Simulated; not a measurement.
The starting structures come from a database of crystals and need not be the phases stable at ambient conditions.

## Evanescent states of ZnGeP$_{2}$ (I-42d, chalcopyrite, not sure to be the ambient phase, 8 atoms a cell, 19.9 Å³ an atom) along the normal of (110)

Calculation: PBEsol (plane waves, PAW).

No gap correction and no spin-orbit coupling.

Energies count from the valence-band top; κ is the least over a 6×6 mesh across the current.

```
E (eV)  κ (1/Å)  where
------  -------  -----
0.04      0.048      Γ
0.10      0.058      Γ
0.17      0.067      Γ
0.24      0.074      Γ
0.32        [?]      Γ
0.39        [?]      Γ
0.46        [?]      Γ
0.53        [?]      Γ
0.59        [?]      Γ
0.67        [?]      Γ
0.73        [?]      Γ
0.81        [?]      Γ
0.88        [?]      Γ
0.94      0.085      Γ
1.01      0.076      Γ
1.08      0.059      Γ
1.16      0.030      Γ
```

Q: What belongs in the gaps?

A: 
- 0.32, κ (1/Å): 0.079
- 0.39, κ (1/Å): 0.083
- 0.46, κ (1/Å): 0.086
- 0.53, κ (1/Å): 0.089
- 0.59, κ (1/Å): 0.090
- 0.67, κ (1/Å): 0.091
- 0.73, κ (1/Å): 0.091
- 0.81, κ (1/Å): 0.090
- 0.88, κ (1/Å): 0.088
